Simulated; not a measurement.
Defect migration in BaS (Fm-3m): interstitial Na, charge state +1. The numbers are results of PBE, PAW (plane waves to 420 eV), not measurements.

Cell of 64 host sites held at the relaxed PBE lattice; the Γ point alone; Fermi-Dirac width 0.01 eV, spin-restricted; finite-size errors left in. No zero-point or tunnelling terms. Spin-orbit coupling is left out. The charge state is imposed; whether it is stable for some Fermi level was not computed. Sites that were not tried may lie lower.

Barriers: single points on a 2×2×2 k-point mesh shifted by half a step at the bands' geometries.

Relaxed starting cell (atoms counted from 1):

```
CELL_PARAMETERS angstrom
     12.85796     0.00000     0.00000
      0.00000    12.85796     0.00000
      0.00000     0.00000    12.85796
ATOMIC_POSITIONS crystal
  Ba 0.99958 0.99978 0.00007
  Ba 0.99718 0.99742 0.50064
  Ba 0.99713 0.50043 0.99772
  Ba 0.00127 0.49969 0.49996
  Ba 0.50009 0.99743 0.99767
  Ba 0.49939 0.00159 0.49994
  Ba 0.49942 0.49968 0.00183
  Ba 0.51410 0.51446 0.51474
  S  0.25000 0.00109 0.00138
  S  0.24887 0.99606 0.50112
  S  0.24883 0.50079 0.99640
  S  0.25463 0.49505 0.49543
  S  0.74936 0.00029 0.00058
  S  0.74859 0.00109 0.49992
  S  0.74855 0.49963 0.00141
  S  0.75360 0.50082 0.50110
  Ba 0.00121 0.25026 0.25052
  Ba 0.99717 0.24958 0.75279
  Ba 0.99713 0.75248 0.24985
  Ba 0.99959 0.75014 0.75037
  Ba 0.51407 0.23552 0.23582
  Ba 0.49937 0.25028 0.74865
  Ba 0.49942 0.74840 0.25053
  Ba 0.50006 0.75257 0.75278
  S  0.25463 0.25484 0.25525
  S  0.24885 0.24911 0.75414
  S  0.24880 0.75385 0.24946
  S  0.24996 0.74886 0.74920
  S  0.75355 0.24911 0.24945
  S  0.74857 0.25030 0.74917
  S  0.74856 0.74883 0.25056
  S  0.74935 0.74965 0.74996
  Ba 0.24993 0.00151 0.25048
  Ba 0.24928 0.99746 0.75274
  Ba 0.23532 0.51434 0.23590
  Ba 0.24996 0.49971 0.74871
  Ba 0.75223 0.99741 0.24980
  Ba 0.74979 0.99988 0.75029
  Ba 0.74810 0.49965 0.25056
  Ba 0.75223 0.50042 0.75278
  S  0.00074 0.00112 0.25053
  S  0.99999 0.00035 0.74993
  S  0.99580 0.50084 0.24942
  S  0.00077 0.49971 0.74915
  S  0.50048 0.99608 0.24940
  S  0.49941 0.00116 0.74913
  S  0.49476 0.49516 0.25515
  S  0.50048 0.50089 0.75419
  Ba 0.24996 0.25025 0.00182
  Ba 0.23527 0.23558 0.51460
  Ba 0.24929 0.75246 0.99775
  Ba 0.24998 0.74840 0.49997
  Ba 0.75224 0.24948 0.99767
  Ba 0.74812 0.25024 0.49998
  Ba 0.74979 0.75009 0.00011
  Ba 0.75223 0.75253 0.50070
  S  0.00081 0.25027 0.00144
  S  0.99581 0.24912 0.50111
  S  0.00000 0.74963 0.00062
  S  0.00080 0.74883 0.49999
  S  0.50050 0.24916 0.99637
  S  0.49490 0.25490 0.49543
  S  0.49938 0.74890 0.00137
  S  0.50052 0.75395 0.50110
  Na 0.37483 0.37497 0.37529
```
Cell charge +1.

End state 1 differs by these moves (Å; atoms that move under 0.08 Å are left out):

```csv
atom,element,Δx,Δy,Δz
6,Ba,0.19,-0.20,0.19
8,Ba,-0.19,-0.20,-0.19
10,S,0.07,0.12,-0.07
12,S,-0.07,0.12,0.07
21,Ba,0.00,0.37,0.00
25,S,0.00,-0.12,0.00
27,S,0.00,-0.10,0.00
33,Ba,-0.19,-0.20,-0.19
35,Ba,0.19,-0.20,0.19
45,S,-0.07,0.11,0.07
47,S,0.07,0.11,-0.07
50,Ba,0.00,0.37,0.00
62,S,0.00,-0.12,0.00
64,S,0.00,-0.10,0.00
65,Na,0.00,-3.21,0.00
```

**Question.** What forward and backward barriers to end state 1 does PBE, PAW give?

**Answer.** forward 1.10 eV, backward 1.10 eV; at the saddle point atom 65 has neighbours 2 Ba at 2.90; 2 S at 2.47 Å. The program found a first-order saddle point.
